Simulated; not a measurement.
The reference is ZnGeP2 in the chalcopyrite structure (space group I-42d, No. 122; a = 5.424 Å, c = 10.709 Å).

Levels (PAW): PBEsol (420 eV, without spin-orbit coupling); PBEsol+SOC (420 eV, with spin-orbit coupling).

The geometry is relaxed with PBEsol.

| Quantity | Value |
|---|---|
| PBEsol gap character | indirect, Γ → M–S (33 % along) |
| PBEsol valence-band top at Γ | 0.00, -0.07, -0.07 eV |
| PBEsol lowest conduction level above the VBM at special points | M 1.12 eV; X 1.16 eV; Γ 1.24 eV; S₀ 1.31 eV |
| PBEsol pressure | 0.0 kbar |

With PBEsol+SOC at the same geometry, the gap character is still indirect, Γ → M–S (33 % along); the valence-band top at Γ (three highest Kramers pairs, from the VBM) becomes 0.00, -0.06, -0.12 eV (PBEsol: 0.00, -0.07, -0.07 eV); the lowest conduction level above the VBM at special points goes from M 1.12 eV; X 1.16 eV; Γ 1.24 eV; S₀ 1.31 eV to M 1.11 eV; X 1.15 eV; Γ 1.23 eV; S₀ 1.30 eV; the pressure is nearly the same (-0.1 kbar; PBEsol: 0.0 kbar).

Single points use the geometry relaxed with PBEsol. Differences between runs with and without spin-orbit coupling are approximate. Whether these cells are dynamically stable was not tested.
